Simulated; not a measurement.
A run: hypothetical I4/mmm MgB2 with a change (uniaxial strain ε_yy = +5.14 %); PBEsol (PAW, no SOC).

Input:

Input:
```yaml
crystal:
  lattice:
    - [-1.3319923699, 1.4004567777, 4.1768495726]
    - [1.3319923699, -1.4004567777, 4.1768495726]
    - [1.3319923699, 1.4004567777, -4.1768495726]
  atoms:
    - { symbol: Mg, position: [0, 0, 0] }
    - { symbol: B, position: [0.2832781297, 0.2832781297, 0] }
    - { symbol: B, position: [0.7167218703, 0.7167218703, 0] }
basis: { ecutwfc: 420, ecutrho_ratio: 4, xc_grid: 2, fft_grid_basis: typed }
kpoints: { mp_grid: { grid: [30, 30, 30] } }
hamiltonian:
  xc: pbesol
  dispersion: none
  pseudopotentials: { kind: paw }
scf: { occupations: { method: fermi_dirac, width: 0.1 }, convergence: { dr2_threshold: 0.0000000003 } }
relax: { f_tol: 0.005, max_steps: 50 }
output: { forces: true, stress: true }
checkpoint: { write: state.ck, write_every: 1000 }
```

Output (explanatory and most iteration lines left out):

```
Relaxation: its limit of steps is 50 (relax.max_steps)
Pseudopotential: Mg, paw, valence charge 10
Pseudopotential: B, paw, valence charge 3
Crystal: 3 atoms, lattice volume = 31.166 Å³
Basis set: ecut = 420 eV, 609 PW (Γ), exchange–correlation on 64×64×64 points (8 copies of the dense FFT grid, shifted against one another)
Bands: 12, of which v1, the nominal top of the filled ones, is band 8 counted from 1 (7 counted from 0)
Symmetry: 8 space group operations
Space group: Immm (ITA 71), of the structure as read, at distance tolerance 3.1e-5 Å
k-points: 3736 of 27000
Functional: x = pbesol(κ = 0.804, μ = 0.12345679012345678), c = pbesol(β = 0.046)
SCF iter   1: F=—  HF=-2214.635328 eV  |F-HF|=—  |Δ(HF+E_count)|=         —  Δρ=4.26e-3  dr2=3.96e-3  ethr=1.77e-3  ⟨swp⟩=5.0  Hψ=239576  notcnv=0
SCF iter   2: F=—  HF=-2214.634669 eV  |F-HF|=—  |Δ(HF+E_count)|=   6.59e-4  Δρ=2.51e-3  dr2=1.48e-3  ethr=2.48e-5  ⟨swp⟩=1.5  Hψ=78864  notcnv=0
SCF 1 converged in 8 iterations: F = -2214.634233 eV  dr2 = 7.20e-12
relax step   1: F+E_penalty+E_count = -2214.63423344 eV  Δ(F+E_penalty+E_count) = +0.000e0 eV  max|allowed force component| = 1.972e-1 eV/Å  Δτ_max = 0.0000 Å  (8 SCF iters, accepted)
Crystal: 3 atoms, lattice volume = 31.166 Å³
SCF iter   1: F=—  HF=-2214.637756 eV  |F-HF|=—  |Δ(HF+E_count)|=         —  Δρ=1.26e-3  dr2=9.75e-4  ethr=6.12e-6  ⟨swp⟩=1.1  Hψ=191466  notcnv=0
SCF iter   2: F=—  HF=-2214.637499 eV  |F-HF|=—  |Δ(HF+E_count)|=   2.57e-4  Δρ=3.82e-4  dr2=1.08e-4  ethr=6.10e-6  ⟨swp⟩=2.0  Hψ=56702  notcnv=0
SCF 2 converged in 6 iterations: F = -2214.637462 eV  dr2 = 4.55e-11
relax step   2: F+E_penalty+E_count = -2214.63746226 eV  Δ(F+E_penalty+E_count) = -3.229e-3 eV  max|allowed force component| = 8.245e-2 eV/Å  Δτ_max = 0.0115 Å  (6 SCF iters, accepted)
Crystal: 3 atoms, lattice volume = 31.166 Å³
SCF iter   1: F=—  HF=-2214.638292 eV  |F-HF|=—  |Δ(HF+E_count)|=         —  Δρ=8.92e-4  dr2=4.91e-4  ethr=3.12e-5  ⟨swp⟩=2.0  Hψ=134477  notcnv=0
SCF iter   2: F=—  HF=-2214.638163 eV  |F-HF|=—  |Δ(HF+E_count)|=   1.29e-4  Δρ=2.77e-4  dr2=5.67e-5  ethr=3.07e-6  ⟨swp⟩=1.4  Hψ=76431  notcnv=0
SCF 3 converged in 6 iterations: F = -2214.638142 eV  dr2 = 2.85e-11
relax step   3: F+E_penalty+E_count = -2214.63814187 eV  Δ(F+E_penalty+E_count) = -6.796e-4 eV  max|allowed force component| = 2.065e-4 eV/Å  Δτ_max = 0.0083 Å  (6 SCF iters, accepted)
SCF converged after 6 iterations
Free energy (F): -2214.638142 eV
Internal energy: -2214.603591 eV  (E = F + TS)
E sigma→0 (E₀):  -2214.620866 eV
Entropy (-TS):   -0.034551 eV (-11.517 meV/atom)
Fermi energy:    9.036456 eV
--- Forces (eV/Å), atoms counted from 1 ---
  atom   1  Mg     0.00000000    -0.00000000    -0.00000000
  atom   2  B     -0.00000000     0.00000000     0.00020649
  atom   3  B      0.00000000    -0.00000000    -0.00020649
--- Stress (GPa, compression-positive) ---
       -9.551343       0.000000       0.000000
        0.000000      -3.930885      -0.000000
        0.000000      -0.000000      -2.439315
  P = ⅓ Tr σ = -5.3072 GPa (-53.072 kbar)
--- Relaxed structure (3 steps of the walk, 3 accepted, 0 SCFs on fresh bases) ---
  atoms:
    - { symbol: Mg, position: [-1.4283113127327564e-36, 2.417040686923589e-34, 2.3883483139663376e-34] }
    - { symbol: B, position: [0.2809086710227548, 0.2809086710227548, 4.124549032292606e-19] }
    - { symbol: B, position: [0.7190913289772453, 0.7190913289772453, -4.1245490322926076e-19] }
```

No phonon test of stability was made. The final runs are not spin-polarised. The cell was made from MgB2 (space group I4/mmm, No. 139; a hypothetical phase, not in the database extracts checked) by this change: uniaxial strain ε_yy = +5.14 %.
